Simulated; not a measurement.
Defect: interstitial Cl in fcc Al, neutral cell. The step: a concerted move, in which Cl travels most; the atom moves 2.00 Å along (0.00, 0.00, -0.50) of the unit cell; the moving atom starts with neighbours 4 Al at 2.24 Å and ends with 4 Al at 2.24 Å. DFT values are from the program (plane-wave PAW, 420 eV unless said) in a cell of 32 host sites, spin-restricted, static, with no finite-size correction. Sites that were not tried may lie lower. For the PBE band: the program found a first-order saddle point.

```csv
Level,Forward barrier (eV),Cost of the band or of the saddle's single point
"CHGNet universal potential (has no charge state), its own band",0.19,-
"PBE, a 3×3×3 k-point mesh shifted by half a step, band relaxed",0.37,about 100 core-minutes (a rough figure)
"PBE, a 5×5×5 k-point mesh shifted by half a step, same geometries",0.30,about 5 core-minutes (a rough figure)
"r2SCAN at 500 eV, a 3×3×3 k-point mesh shifted by half a step, same geometries",[?],roughly 2.2 core-minutes
```

**Question.** Complete the blanks.

**Answer.** 
- r2SCAN at 500 eV, a 3×3×3 k-point mesh shifted by half a step, same geometries, Forward barrier (eV): 0.46

The program is a quantum-chemistry and plane-wave code.
